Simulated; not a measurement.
Start of a relaxation of a bare Ta wire along [100], 5 atoms a period:

```xyz
5
Lattice="14.5000 0.0000 0.0000 0.0000 14.5000 0.0000 0.0000 0.0000 3.3100" Properties=species:S:1:pos:R:3 pbc="T T T"
Ta     5.5950     5.5950     1.6550
Ta     5.5950     8.9050     1.6550
Ta     7.2500     7.2500     0.0000
Ta     8.9050     5.5950     1.6550
Ta     8.9050     8.9050     1.6550
```

All values below come from PBE (plane waves to 420 eV, PAW). Mesh 1×1×20. No spin polarisation, so a magnetic state wasn't tested. Isolated but for its images some 11 Å away. An idealised model, cut from the bulk lattice. Values not marked SOC lack spin–orbit coupling. Fermi–Dirac width 0.05 eV. Atoms and the period are free.

Problem. What does it relax into, and how much energy is released?

Solution. The free energy falls by 2.485 eV a period.

```xyz
5
Lattice="14.5000 0.0000 0.0000 0.0000 14.5000 0.0000 0.0000 0.0000 3.1291" Properties=species:S:1:pos:R:3 pbc="T T T"
Ta     5.7703     5.7703     1.5645
Ta     5.7703     8.7297     1.5645
Ta     7.2500     7.2500     0.0000
Ta     8.7297     5.7703     1.5645
Ta     8.7297     8.7297     1.5645
```
